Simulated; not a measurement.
Results of r²SCAN (PAW) for MoS2 (P-3m1, No. 164, 12 atoms in the cell: a film of four layers with vacuum between its periodic images, not the bulk crystal; start mp-1027525; a measured phase of this formula has another space group).

Settings: plane-wave cutoff 560 eV, 12×12×1 k mesh (along the axes of the cell as run), Fermi–Dirac smearing 0.01 eV, no spin polarisation, scalar-relativistic PAW data made under PBE.

Cell (relaxed at this level):

```cif
data_Mo4S8
_chemical_formula_sum 'Mo4 S8'
_space_group_name_H-M_alt 'P 1'
_space_group_IT_number 1
_cell_length_a 3.18451
_cell_length_b 3.18451
_cell_length_c 34.71980
_cell_angle_alpha 90.000
_cell_angle_beta 90.000
_cell_angle_gamma 120.000
loop_
_space_group_symop_operation_xyz
  'x, y, z'
loop_
_atom_site_label
_atom_site_type_symbol
_atom_site_fract_x
_atom_site_fract_y
_atom_site_fract_z
_atom_site_occupancy
Mo1 Mo 0.66667 0.33333 0.90635 1
Mo2 Mo 0.33333 0.66667 0.09365 1
Mo3 Mo 0.66667 0.33333 0.28071 1
Mo4 Mo 0.33333 0.66667 0.71929 1
S1 S 0.33333 0.66667 0.95107 1
S2 S 0.66667 0.33333 0.04893 1
S3 S 0.33333 0.66667 0.32541 1
S4 S 0.66667 0.33333 0.67459 1
S5 S 0.66667 0.33333 0.76401 1
S6 S 0.33333 0.66667 0.23599 1
S7 S 0.66667 0.33333 0.13836 1
S8 S 0.33333 0.66667 0.86164 1
```

**Question.** Estimate the band gap and direct gap at Γ that the calculation returns.

**Answer.** 
- band gap = 1.22 eV (on the SCF k mesh)
- direct gap at Γ = 2.42 eV

Note: the relaxation could not lower the start's symmetry, so the cell can be a saddle point above a distorted one; the level has no dispersion term, so the spacing of the layers within the film rests on weak binding.

Spin–orbit coupling is not included.

Static lattice: no zero-point or thermal effects.

It cost roughly 5 core-minutes of CPU time.

A start named mp-… is a Materials Project structure, which need not be a measured phase.

The program is a first-principles code.
